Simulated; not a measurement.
Partial pair distribution functions of a relaxed model of amorphous Si₂₄O₁₂C₁₂N₂₀H₈, broadened by 0.06 Å; density 2.30 g/cm³. These are PBE, scalar-relativistic without spin-orbit coupling (plane waves to 420 eV, PAW) values and carry that method's errors.

The cell was made by melting and quenching with the CHGNet potential and then relaxed with DFT. O and N atoms were pushed apart under 1.9 Å during the dynamics, to hinder bonds among them. The hot cell started wider than the set density and was brought back towards it in steps. It is the lowest in DFT energy of 2 quenches. It is a model cell: composition and starting density were chosen by hand, and all elements were melted together. No dispersion term was used. Its density started from a set value of 2.30 and ended at 2.30 g/cm³. Cooling (nominally 710 K/ps over its main leg) ran many orders faster than in experiment, which tends to leave more defects and strain. A cell of this size samples the disorder only roughly. The volume was held where the preparation left it, at a PBE pressure of 2.0 GPa. Stress components on the final sampling reach 2.8 GPa. On a 2×2×2 Γ-centred mesh force components of up to 0.19 eV/Å stay, since the relaxation ran on the zone centre alone.

| r (Å) | g Si-N | g Si-O | g Si-Si | g O-O |
|---|---|---|---|---|
| 1.40 | 0.00 | 0.01 | 0.00 | 0.00 |
| 1.50 | 0.08 | 1.16 | 0.00 | 0.00 |
| 1.60 | 2.02 | 10.12 | 0.00 | 0.00 |
| 1.70 | 9.57 | 8.69 | 0.00 | 0.00 |
| 1.80 | 8.09 | 2.23 | 0.00 | 0.00 |
| 1.90 | 1.82 | 0.34 | 0.00 | 0.00 |
| 2.00 | 0.94 | 0.01 | 0.00 | 0.00 |
| 2.10 | 0.08 | 0.00 | 0.00 | 0.00 |
| 2.20 | 0.00 | 0.00 | 0.00 | 0.00 |
| 2.30 | 0.02 | 0.00 | 0.02 | 0.00 |
| 2.40 | 0.16 | 0.01 | 0.24 | 0.09 |
| 2.50 | 0.17 | 0.19 | 0.51 | 2.75 |
| 2.60 | 0.32 | 0.18 | 0.84 | 10.33 |
| 2.70 | 0.85 | 0.02 | 0.89 | 9.36 |
| 2.80 | 0.70 | 0.14 | 1.40 | 2.30 |
| 2.90 | 0.67 | 0.35 | 2.17 | 0.49 |
| 3.00 | 0.55 | 0.50 | 2.10 | 1.00 |
| 3.10 | 0.72 | 0.62 | 2.44 | 0.89 |
| 3.20 | 0.57 | 0.45 | 2.21 | 0.14 |
| 3.30 | 0.70 | 0.86 | 1.16 | 0.00 |
| 3.40 | 0.70 | 1.35 | 0.46 | 0.00 |
| 3.50 | 0.81 | 1.28 | 0.80 | 0.03 |
| 3.60 | 0.80 | 0.88 | 0.85 | 0.59 |
| 3.70 | 1.25 | 1.15 | 0.86 | 1.53 |
| 3.80 | 1.23 | 1.28 | 0.86 | 0.80 |
| 3.90 | 1.25 | 1.18 | 0.54 | 0.07 |
| 4.00 | 1.29 | 1.31 | 0.56 | 0.23 |
| 4.10 | 1.30 | 1.28 | 0.81 | 1.18 |
| 4.20 | 1.43 | 1.23 | 0.87 | 1.12 |
| 4.30 | 1.60 | 1.72 | 0.77 | 0.86 |
| 4.40 | 1.21 | 1.37 | 0.96 | 0.66 |
| 4.50 | 1.02 | 0.95 | 0.75 | 0.49 |
| 4.60 | 0.93 | 0.94 | 0.80 | 0.11 |
| 4.70 | 0.87 | 0.76 | 0.87 | 0.84 |
| 4.80 | 0.76 | 0.71 | 0.98 | 1.89 |
| 4.90 | 0.91 | 1.14 | 0.86 | 1.46 |

Within 2.16 Å each Si has 1.88 N neighbours on average.
